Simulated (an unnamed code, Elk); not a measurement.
An Elk input for a self-consistent single point of SrZn5 (P6/mmm, 6 atoms in the cell) (DFT, PBEsol, spin-orbit coupling in second variation, all-electron FP-LAPW, Elk's shipped species files, APW+lo basis with extra local orbitals):

```
tasks
  0

xctype
  22

spinorb
  .true.

tforce
  .true.

rgkmax
  8.0

gmaxvr
  18.0

lmaxapw
  10

lmaxo
  8

nxlo
  2

lorbcnd
  .true.

lradstp
  2

nrmtscf
  2.0

rmtscf
  0.97

lmaxi
  4

nempty
  10

swidth
  0.00367493

maxscl
  100

avec
   10.3675860721   -0.0000001234    0.0000000000
   -5.1837929292    8.9785929761    0.0000000000
    0.0000000000    0.0000000000    7.9341285178

sppath
  './'

atoms
  2
  'Sr.in'
  1
  0.0000000000  0.0000000000  0.0000000000    0.0 0.0 0.0
  'Zn.in'
  5
  0.6666666667  0.3333333333  0.0000000000    0.0 0.0 0.0
  0.3333333333  0.6666666667  0.0000000000    0.0 0.0 0.0
  0.5000000000  0.0000000000  0.5000000000    0.0 0.0 0.0
  0.5000000000  0.5000000000  0.5000000000    0.0 0.0 0.0
  0.0000000000  0.5000000000  0.5000000000    0.0 0.0 0.0

ngridk
  5 5 5
```

Translate this input to the unnamed code.

This is the input that was run; spellings and numerical settings could be chosen otherwise.

Unnamed-code input:
```yaml
# SrZn5
crystal:
  lattice:
    - [5.486290, 0.000000, 0.000000]
    - [-2.743145, 4.751267, 0.000000]
    - [0.000000, 0.000000, 4.198560]
  atoms:
    - { symbol: Sr, position: [0.000000, 0.000000, 0.000000] }
    - { symbol: Zn, position: [0.666667, 0.333333, 0.000000] }
    - { symbol: Zn, position: [0.333333, 0.666667, 0.000000] }
    - { symbol: Zn, position: [0.500000, 0.000000, 0.500000] }
    - { symbol: Zn, position: [0.500000, 0.500000, 0.500000] }
    - { symbol: Zn, position: [0.000000, 0.500000, 0.500000] }
kpoints:
  mp_grid: { grid: [5, 5, 5] }
hamiltonian:
  xc: pbesol
  pseudopotentials: { paw: { folder: ./paw }, kind: paw_fr }
magnetization:
  noncollinear: true
  spin_orbit: true
scf:
  occupations: { method: fermi_dirac, width: 0.1 }
output:
  forces: true
  eigenvalues: true
  stress: true
```

Basis settings and potentials, where a program has them, do not carry over. This input uses DFT, PBEsol with spin-orbit coupling, plane waves, PAW files made with PBE. Both were run: size of the net moment 0.00 μB/atom in Elk and 0.00 in the unnamed code.

On the unnamed code: the starting cell comes from a database of computed structures (which also holds hypothetical and non-ambient phases and stackings), without a prior relaxation at this level.

On Elk: the starting cell comes from a database of computed structures (which also holds hypothetical and non-ambient phases and stackings), without a prior relaxation at this level. Values depend on the basis (sphere radii, cutoffs, local orbitals), which need not be converged.
